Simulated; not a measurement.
A 33-atom cell of Cl interstitial in fcc Pd, charge 0, off equilibrium (a step of a relaxation). All values below come from PBE, PAW (plane waves to 420 eV). 6×6×6 shifted k-points, no spin polarisation. The relaxation began from host sites. No random moves were made, so the site's symmetry is held. Other starts of this defect can end lower.

```
33
Lattice="7.887 0.000 0.000 0.000 7.887 0.000 0.000 0.000 7.887" Properties=species:S:1:pos:R:3 pbc="T T T"
Pd     0.000     0.000     0.000
Pd     0.000     1.972     1.972
Pd     1.972     0.000     1.972
Pd     1.972     1.972     0.000
Pd     0.000     0.000     3.944
Pd     0.000     1.972     5.915
Pd     1.972     0.000     5.915
Pd     1.972     1.972     3.944
Pd     0.000     3.944     0.000
Pd     0.000     5.915     1.972
Pd     1.972     3.944     1.972
Pd     1.972     5.915     0.000
Pd     0.000     3.944     3.944
Pd     0.000     5.915     5.915
Pd     1.972     3.944     5.915
Pd     1.972     5.915     3.944
Pd     3.944     0.000     0.000
Pd     3.944     1.972     1.972
Pd     5.915     0.000     1.972
Pd     5.915     1.972     0.000
Pd     3.944     0.000     3.944
Pd     3.944     1.972     5.915
Pd     5.915     0.000     5.915
Pd     5.915     1.972     3.944
Pd     3.944     3.944     0.000
Pd     3.944     5.915     1.972
Pd     5.915     3.944     1.972
Pd     5.915     5.915     0.000
Pd     3.944     3.944     3.944
Pd     3.944     5.915     5.915
Pd     5.915     3.944     5.915
Pd     5.915     5.915     3.944
Cl     0.986     0.986     2.958
```

Q: Which atoms (counted from 1) feel the largest forces, and how much energy is released by the end of this relaxation?

A: 
```
atom      Fx      Fy      Fz  size (eV/Å)
----  ------  ------  ------  -----------
Pd2   -11.54   11.54  -11.54        19.98
Pd3    11.54  -11.54  -11.54        19.98
Pd8    11.54   11.54   11.54        19.98
Pd5   -11.54  -11.54   11.54        19.98
```
Relaxation lowers the energy by 12.21 eV.
